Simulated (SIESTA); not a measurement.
# Relaxation of cell and atoms of Mg6ZnMo (Amm2, 8 atoms in the cell) at several settings

```
CELL_PARAMETERS angstrom
      4.84698     0.00000     0.00000
      0.00000     3.01796     5.34007
      0.00000    -3.01796     5.34007
ATOMIC_POSITIONS crystal
  Mg 0.50000 0.67121 0.16649
  Mg 0.50000 0.16649 0.67121
  Mg 0.00000 0.82870 0.34622
  Mg 0.00000 0.34622 0.82870
  Mg 0.00000 0.32816 0.32816
  Mg 0.00000 0.82375 0.82375
  Zn 0.50000 0.16582 0.16582
  Mo 0.50000 0.66963 0.66963
```

Base: GGA PBEsol, numerical atomic orbitals TZP, PseudoDojo PBEsol standard norm-conserving potentials (rewritten from UPF to PSML) (SIESTA). Its settings: XC.functional = GGA; XC.authors = PBEsol; potentials = PseudoDojo PBEsol standard; PAO.BasisSize = TZP; PAO.EnergyShift = 0.01 Ry; MeshCutoff = 300 Ry; kgrid.MonkhorstPack = 4 4 4; OccupationFunction = FD; ElectronicTemperature = 100 meV; MaxSCFIterations = 150; SCF.Mixer.Method = Broyden; SCF.Mixer.Weight = 0.25; SCF.Mixer.History = 6; SCF.DM.Tolerance = 1.0E-04. Starting volume 19.53 Å³ per atom.

Each line gives the change from the base single point and the result:

- MeshCutoff: 300 Ry → 180 Ry; MD.TypeOfRun: default → CG; MD.Steps: default → 40; MD.MaxForceTol: default → 0.02 eV/Ang; MD.VariableCell: default → true; MD.MaxStressTol: default → 0.05 GPa: pressure -0.01 GPa; largest force (vector length) 0.019 eV/Å; final cell a = 4.8230 Å, b = 6.1673 Å, c = 6.1673 Å, α = 57.28°, β = 90.00°, γ = 90.00°; final volume per atom 19.29 Å³; relaxation steps 34; free energy against the base single point -28.6 meV/atom (not a relaxation energy: the two runs differ in MeshCutoff, which shifts the total energy; at equal MeshCutoff, in the next line, relaxation gains only 3.0 meV/atom).
- MD.TypeOfRun: default → CG; MD.Steps: default → 40; MD.MaxForceTol: default → 0.02 eV/Ang; MD.VariableCell: default → true; MD.MaxStressTol: default → 0.05 GPa: pressure 0.01 GPa; largest force (vector length) 0.027 eV/Å; final cell a = 4.816 Å, b = c = 6.139 Å, α = 57.72°, β = γ = 90.00°; final volume per atom 19.18 Å³; relaxation steps 12; free energy against the base single point -3.0 meV/atom.

The starting cell comes from a database of computed structures (which also holds hypothetical and non-ambient phases and stackings), without a prior relaxation at this level. Spin polarisation is off. Values carry the incompleteness of an atom-centred basis.
